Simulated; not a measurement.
Base system: ZnGeP$_{2}$ in the chalcopyrite structure (space group I-42d, No. 122; a = 5.500 Å, c = 10.845 Å). Axes: x, y, z lie along a, b, c of the conventional cell.

The values are results of PBE, no spin-orbit coupling, not measurements.

Before the change:

The shortest interatomic distance is 2.360 Å and the pressure comes out as 0.00 GPa.

The change: the cell is compressed by 3.00 % along x with no lateral relaxation, atoms relaxed at fixed cell.

**Question.** How does this affect the largest internal atomic displacement?

**Answer.** The largest internal atomic displacement is 0.014 Å.

**Question.** Predict the new shortest interatomic distance.

**Answer.** The shortest interatomic distance decreases by 0.022 Å (2.360 Å → 2.338 Å).

**Question.** Predict the new pressure.

**Answer.** The pressure (mean of the normal stresses, compression positive) goes from zero to 2.41 GPa.

**Question.** How does this affect the energy relative to the base?

**Answer.** The energy goes up by 7.1 meV/atom.

The cells carry an imposed strain or load. No phonon test of stability was made.
